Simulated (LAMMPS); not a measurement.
Dislocations in Ta (bcc), in cylinders with a held elastic rim.

All values are model results, not measurements: classical force field (static), pair style eam/alloy, file CuTa.eam.alloy (LAMMPS).

| dislocation | core energy (at a radius of one Burgers vector) | energy factor K | critical stress |
|---|---|---|---|
| 1/2<111> edge | 0.40 eV/Å | 105 GPa | - |
| 1/2<111> mixed | 0.40 eV/Å | 101 GPa | between 689 and 772 MPa |
| 1/2<111> screw | 0.25 eV/Å | 61.0 GPa | between 2400 and 2680 MPa |
| <100>{100} edge | 0.65 eV/Å | 99.0 GPa | between 4220 and 4730 MPa |
| <100>{110} edge | 0.69 eV/Å | 102 GPa | between 2140 and 2400 MPa |

Caution: a held rim pushes back on a moving core: stresses under about 20 MPa are upper bounds.
